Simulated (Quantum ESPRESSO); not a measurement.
**Converging the SCF threshold: KCl (I4mm, 2 atoms in the cell)**

```
CELL_PARAMETERS angstrom
      2.21718    -2.21718     3.13557
      2.21718     2.21718     3.13557
     -2.21718    -2.21718     3.13557
ATOMIC_POSITIONS crystal
  K  0.01595 0.99203 0.99203
  Cl 0.00000 0.50000 0.50000
```

Method: PBE, SSSP 1.1.2 efficiency (PBE) pseudopotentials (plane waves; Quantum ESPRESSO).

Base settings: ecutwfc = 50 Ry; ecutrho = 400 Ry; occupations = smearing; smearing = fd; degauss = 0.00147 Ry; potentials = {K: K.pbe-spn-kjpaw_psl.1.0.0.UPF, Cl: cl_pbe_v1.4.uspp.F.UPF}; K_POINTS = automatic 3 3 3 0 0 0; conv_thr = 1e-10 Ry.

The mesh stays at the base's, so the ladder's end is converged at best in this setting alone.

Only quantities that move along the ladder and can be compared are tabulated.

The count of work is k-points × plane waves × bands × iterations; it is no time. 

The starting cell has typed, rounded lattice constants, without a prior relaxation at this level. Its lattice was rescaled by up to half a per cent. One atom was moved a little off its site on purpose.

Steps (conv_thr): 0.0073 Ry; 0.00073 Ry; 7.3e-05 Ry; 7.3e-06 Ry; 7.3e-07 Ry; 7.3e-08 Ry; 7.3e-09 Ry; 7.3e-10 Ry; 1e-10 Ry; 7.3e-12 Ry; 7.3e-14 Ry.

Question: What is the coarsest conv_thr that holds the gap on the mesh within 0.02 eV of the last step, with all finer ones?

Answer: 7.3e-05 Ry, at 0.33 of the last step's count of work; the step before is off by 0.063 eV.

Question: What is the coarsest conv_thr that holds the pressure within 0.1 GPa of the last step, with all finer ones?

Answer: 7.3e-06 Ry, at 0.42 of the last step's count of work; the step before is off by 0.11 GPa.

| conv_thr | pressure (GPa) | largest difference of a force vector from the last step's (eV/Å) | gap on the mesh (eV) | count of work / last |
|---|---|---|---|---|
| 0.0073 Ry | 1.02 | 0.010 | 5.161 | 0.25 |
| 0.00073 Ry | 1.02 | 0.010 | 5.161 | 0.25 |
| 7.3e-05 Ry | 1.01 | 0.005 | 5.229 | 0.33 |
| 7.3e-06 Ry | 0.91 | 0.004 | 5.222 | 0.42 |
| 7.3e-07 Ry | 0.88 | 0.001 | 5.222 | 0.50 |
| 7.3e-08 Ry | 0.89 | 0.001 | 5.223 | 0.58 |
| 7.3e-09 Ry | 0.89 | 0.000 | 5.224 | 0.67 |
| 7.3e-10 Ry | 0.89 | 0.000 | 5.224 | 0.67 |
| 1e-10 Ry | 0.89 | 0.000 | 5.224 | 0.75 |
| 7.3e-12 Ry | 0.89 | 0.000 | 5.224 | 0.92 |
| 7.3e-14 Ry | 0.89 | 0.000 | 5.224 | 1.0 |
